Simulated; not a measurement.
**PBE against r2SCAN: TiN, tensor shear ε_xz = +0.22 %**

The parent structure is TiN in the rock salt structure (space group Fm-3m, No. 225; a = 4.2476 Å; relaxed with 0.1 eV smearing). Axes: x, y, z lie along the cube axes.

(Cell as relaxed with PBE.)

Levels (PAW): PBE (420 eV, spin-orbit coupling left out); r2SCAN (500 eV, no SOC).

Each level relaxes its own structure.

| base | PBE | r2SCAN |
|---|---|---|
| volume per atom | 9.58 Å³ | 9.48 Å³ |
| lattice parameter a | 4.248 Å | 4.233 Å |
| band gap | zero | zero |

Now apply this change: a pure shear with ε_xz = ε_zx = 0.0022; the atoms relax in the strained cell.

```csv
quantity,PBE,r2SCAN
"stress (xx, yy, zz, yz, xz, xy; compression positive)","(0.0, 0.0, 0.0, 0.0, -0.7, 0.0) GPa","(0.0, 0.0, 0.0, 0.0, -0.8, 0.0) GPa"
energy relative to the base (free energy F),+0.1 meV/atom,+0.1 meV/atom
shortest interatomic distance,2.124 Å,2.117 Å
```

PBE's shortest interatomic distance lies 0.007 Å above r2SCAN's (0.3 %); the two agree on the energy relative to the base. Neither level is exact; r2SCAN is the comparison here, not a measurement.

Whether these cells are dynamically stable was not tested. The final runs are not spin-polarised. An odd electron count without spin: TiN.
